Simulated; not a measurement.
# In₂O₃ (model structure, started from the Al2S3 type, C2/c, No. 15, 10 atoms in the cell): band gap by level of theory

No measured value is used here.

```tsv
level (code)	value (eV)	cell (Å³/atom)
LDA	1.16	17.54
PBEsol+SOC	1.25 (indirect)	17.54
r²SCAN+SOC	1.72 (indirect)	17.54
r²SCAN+rVV10	1.49	12.81
HSE06	?	17.54
```

### Question
Fill in the missing entries.

### Answer

- HSE06, value (eV): 2.68

Computed values are for a static lattice. Levels without +SOC have no spin–orbit coupling; where heavier elements are present it shifts gaps, mostly down, and can invert bands.  PBEsol+SOC, r²SCAN+SOC: the gap is read on the k mesh or supercell of the run alone and can be too large. Values are at the PBEsol cell; r²SCAN+rVV10 is at its own relaxed cell, which collapsed into a much denser, different structure (12.81 against 17.54 Å³/atom), so its gap doesn't show the effect of the functional alone. Cutoffs and k meshes differ between the levels. The program's density-functional and Hartree–Fock values are scalar-relativistic unless marked +SOC, with PAW data made under PBE.

A model structure was made by putting elements into a prototype or built by hand; it is no filed structure, need not be a known phase, and can be a saddle point held by its symmetry.
